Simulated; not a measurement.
We consider rutile RuO2, described by RPBE (PAW).

The input as run:

Input:
```yaml
crystal:
  lattice:
    - [4.622498654, 0.0, 0.0]
    - [0.0, 4.622498654, 0.0]
    - [0.0, 0.0, 3.1733390816]
  atoms:
    - { symbol: Ru, position: [0.0, 0.0, 0.0] }
    - { symbol: Ru, position: [0.5, 0.5, 0.5] }
    - { symbol: O, position: [0.3054164578, 0.3054164578, 0.0] }
    - { symbol: O, position: [0.8054164578, 0.1945835422, 0.5] }
    - { symbol: O, position: [0.1945835422, 0.8054164578, 0.5] }
    - { symbol: O, position: [0.6945835422, 0.6945835422, 0.0] }
basis:
  ecutwfc: 520
  ecutrho_ratio: 4
  xc_grid: 2
kpoints:
  mp_grid: { grid: [12, 12, 18] }
hamiltonian:
  xc: rpbe
  dispersion: none
  pseudopotentials: { kind: paw }
scf:
  occupations: { method: fermi_dirac, width: 0.05 }
output:
  forces: true
  stress: true
  eigenvalues: true
relax:
  f_tol: 0.004
  escape_saddle: false
  max_steps: 80
  cell: { stress_tol: 0.02, fix: [volume] }
```

From the output:

```
Relaxation: its limit of steps is 80 (relax.max_steps)
Crystal: 6 atoms, lattice volume = 67.806 Å³
Basis set: ecut = 520 eV, 1835 PW (Γ), exchange–correlation on 72×72×48 points (8 copies of the dense FFT grid, shifted against one another)
Bands: 34, of which v1, the nominal top of the filled ones, is band 28 counted from 1 (27 counted from 0)
Symmetry: 16 space group operations
Space group: P42/mnm (ITA 136), of the structure as read, at distance tolerance 4.1e-5 Å
k-points: 280 of 2592
Functional: x = rpbe, c = pbe(β = 0.06672455060314922)
SCF iter   1: F=—  HF=-14044.801045 eV  |F-HF|=—  |Δ(HF+E_count)|=         —  Δρ=1.14e-2  dr2=4.44e-2
SCF iter   2: F=—  HF=-14044.797111 eV  |F-HF|=—  |Δ(HF+E_count)|=   3.93e-3  Δρ=4.53e-3  dr2=5.36e-3
  ...
SCF 1 converged in 6 iterations: F = -14044.795793 eV  dr2 = 2.75e-8
Crystal: 6 atoms, lattice volume = 67.806 Å³
Basis set: ecut = 520 eV, 1851 PW (Γ), exchange–correlation on 72×72×48 points (8 copies of the dense FFT grid, shifted against one another)
Initial density: handed on by an earlier stage of this run
SCF 2 converged in 4 iterations: F = -14044.798108 eV  dr2 = 3.46e-7
Crystal: 6 atoms, lattice volume = 67.806 Å³
SCF 3 converged in 4 iterations: F = -14044.798699 eV  dr2 = 1.07e-8
Crystal: 6 atoms, lattice volume = 67.806 Å³
SCF 4 converged in 4 iterations: F = -14044.798837 eV  dr2 = 6.36e-9
Crystal: 6 atoms, lattice volume = 67.806 Å³
SCF iter   5: F=—  HF=-14044.798841 eV  |F-HF|=—  |Δ(HF+E_count)|=  2.91e-11  Δρ=2.15e-7  dr2=1.40e-11
SCF iter   6: F=-14044.798841 eV  HF=-14044.798841 eV  |F-HF|=0.00e0  |Δ(HF+E_count)|=    0.00e0  Δρ=2.99e-8  dr2=2.73e-13
SCF 5 converged in 6 iterations: F = -14044.798841 eV  dr2 = 2.73e-13
SCF converged after 6 iterations
Free energy (F): -14044.798841 eV
Internal energy: -14044.767179 eV  (E = F + TS)
E sigma→0 (E₀):  -14044.783010 eV
Fermi energy:    11.584067 eV
--- Forces (eV/Å), atoms counted from 1 ---
  atom   1  Ru     0.00000000     0.00000000    -0.00000000
  atom   2  Ru     0.00000000     0.00000000    -0.00000000
  atom   3  O     -0.00007686    -0.00007686    -0.00000000
  atom   4  O     -0.00007686     0.00007686    -0.00000000
  atom   5  O      0.00007686    -0.00007686     0.00000000
  atom   6  O      0.00007686     0.00007686     0.00000000
--- Stress (GPa, compression-positive) ---
       -8.263564      -0.000000       0.000000
       -0.000000      -8.263564       0.000000
        0.000000       0.000000      -8.265742
  P = ⅓ Tr σ = -8.2643 GPa (-82.643 kbar)
```

The cell is one volume of an energy–volume scan, off the minimum.

The PAW data were made under PBE.

Cost on a shared machine: very roughly 110 core-seconds.

The program is an electronic-structure code.
